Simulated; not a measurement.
Base system: CaS in the rock salt structure (space group Fm-3m, No. 225; a = 5.7120 Å). Axes: x, y, z lie along the cube axes.

Computed with plane-wave PAW DFT at the PBE level (unnamed code 420 eV), spin-orbit coupling left out.

Strains are applied to the cell and any free atomic positions relax; under biaxial strain the out-of-plane vector relaxes too.

One change was made to it. Results:

```tsv
quantity	base	after
energy relative to the base (free energy F)	0 meV/atom	+0.5 meV/atom
band gap	2.38 eV	2.39 eV
volume per atom	23.30 Å³	23.48 Å³
```

Which of these changes matches the shifts?
(A) biaxial strain +1.50 %, plane normal [001], relaxed out of plane
(B) biaxial strain +0.50 %, plane normal [001], relaxed out of plane
(C) biaxial strain −3.00 %, plane normal [001], relaxed out of plane

B, biaxial strain +0.50 %, plane normal [001], relaxed out of plane. For comparison, the energy relative to the base in the other runs: biaxial strain +1.50 %, plane normal [001], relaxed out of plane gives +4.3 meV/atom; biaxial strain −3.00 %, plane normal [001], relaxed out of plane gives +20 meV/atom.

Whether these cells are dynamically stable was not tested.
